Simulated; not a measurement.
Input for Y-slab alone, frozen as in the stack:

Input:
```yaml
crystal:
  lattice:
    - [3.706733285, 0.0, 0.0]
    - [-1.853366643, 3.21012519, 0.0]
    - [0.0, 0.0, 31.95]
  atoms:
    - { symbol: Y, position: [0.333333333, 0.666666667, 0.454604603] }
    - { symbol: Y, position: [0.666666667, 0.333333333, 0.542612422] }
    - { symbol: Y, position: [0.333333333, 0.666666667, 0.631645617] }
    - { symbol: Y, position: [0.666666667, 0.333333333, 0.71756235] }
  symmetry: { detect: true }
basis:
  ecutwfc: 420
  ecutrho_ratio: 4
  xc_grid: 2
kpoints:
  mp_grid: { grid: [15, 15, 1] }
hamiltonian:
  xc: pbe
  dispersion: none
  pseudopotentials: { kind: paw }
scf:
  n_extra_bands: 15
  occupations: { method: fermi_dirac, width: 0.05 }
output:
  forces: true
  eigenvalues: true
efield:
  axis: 3
  dipole_correction: true
```

All values below come from PBE (plane waves to 420 eV, PAW). Scalar-relativistic, without spin–orbit coupling. Its k-point mesh 15×15×1, Fermi–Dirac width 0.05 eV. A dipole correction is on.

Q: Write the closing report of this run, without the band table and long remarks, to eight decimals at most.

A: 
```
SCF converged after 8 iterations
Free energy (F): -15393.210497 eV
Harris-Foulkes:  -15393.210497 eV  (|F-HF|=1.88e-9)
Internal energy: -15393.122950 eV  (E = F + TS)
E sigma→0 (E₀):  -15393.166724 eV
Entropy (-TS):   -0.087547 eV (-21.887 meV/atom)
Fermi energy:    1.235483 eV
Dipole field:    D = 0.000334 V/Å  (p = 0.000702 e·Å, saw-weighted, corrected)
Work function:   Φ+ = 3.2213 eV   Φ− = 3.2320 eV
Levels:          The Fermi level and band energies are counted from a zero that moves with the ramp; work functions are not
--- Per-component energies (eV) ---
  E_band       = -850.579905
  E_kinetic    = 1213.721617
  E_local      = -36253.494441  (includes V_loc(G=0)·N_el)
  E_nonlocal   = 200.690525
  E_hartree    = 17495.852734
  E_xc         = -688.863562
  E_vxc        = -790.256166  (∫ρ·V_xc dr)
  E_paw        = -11301.340822  (= ΣΔE_a)
  E_vpaw       = -212.995444  (= ΣTr[D̂ρ^β])
  E_aug_tail   = 0.000012  (compensation charges beyond the density's cutoff)
  E_efield     = 0.000000  (sawtooth field / dipole correction)
  E_vefield    = -0.000245  (∫n·V_field dr)
  E_ewald      = 13940.310987
  E_smearing   = -0.087547  (= −TS)
  E_closure    = 0.000000  (closes the sum)
  Σ components = -15393.210497   (vs F -15393.210497, Δ=0.00e0)
--- Forces (eV/Å), atoms counted from 1 ---
  atom   1  Y      0.00000000     0.00000000     0.12614435
  atom   2  Y     0.00000000    0.00000000    -0.14513682
  atom   3  Y      0.00000000     0.00000000     0.01510410
  atom   4  Y     0.00000000    0.00000000     0.00388248
  max |Σ_I F_I| component: 5.90e-6 eV/Å
```

Cost: about 24 core-seconds (a rough figure).
